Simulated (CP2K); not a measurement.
Band structure of a (001) slab of Ca (cut from a parent of space group no. 225; 4 atoms in the cell).

```yaml
crystal:
  lattice:
    - [3.90082, 0.00000, 0.00000]
    - [-3.90082, 3.90082, 0.00000]
    - [0.00000, 0.00000, 22.36530]
  atoms:
    - { symbol: Ca, position: [0.00000, 0.00000, 0.43766] }
    - { symbol: Ca, position: [0.00000, 0.50000, 0.31299] }
    - { symbol: Ca, position: [0.00000, 0.00000, 0.68702] }
    - { symbol: Ca, position: [0.00000, 0.50000, 0.56234] }
```

Computed with PBE, GPW, DZVP-MOLOPT-SR-GTH basis, GTH-PBE potentials (GTH_POTENTIALS) in CP2K.

Settings: CUTOFF = 500 Ry; REL_CUTOFF = 60 Ry; SMEAR/METHOD = FERMI_DIRAC; ELECTRONIC_TEMPERATURE = 1160.45 K; KPOINTS/SCHEME = MONKHORST-PACK 9 9 1; XC_FUNCTIONAL = PBE; Ca/BASIS_SET = DZVP-MOLOPT-SR-GTH-q10; Ca/POTENTIAL = GTH-PBE-q10; METHOD = GPW; EPS_DEFAULT = 1e-10; EXTRAPOLATION = USE_GUESS; NGRIDS = 5; SCF_GUESS = ATOMIC; EPS_SCF = 1e-06.

The starting cell comes from a database of computed structures (which also holds hypothetical and non-ambient phases and stackings), without a prior relaxation at this level. The slab is cut from that crystal, and its faces are unrelaxed. Its lattice was rescaled in the plane by a random factor within 2.5 % of one. Values carry the incompleteness of an atom-centred basis.

Levels in eV from the Fermi level, bands 17 to 22:
```csv
point,17,18,19,20,21,22
M,-0.26,-0.26,0.09,0.09,0.60,0.60
Γ,-3.81,-3.19,-2.20,-1.09,0.47,0.66
X,-1.36,-1.36,-0.97,-0.97,0.03,0.03
```

Bands cross the Fermi level along this path, so the cell is metallic at this level.

Higher empty bands are left out: an atom-centred basis made for the valence describes them poorly.
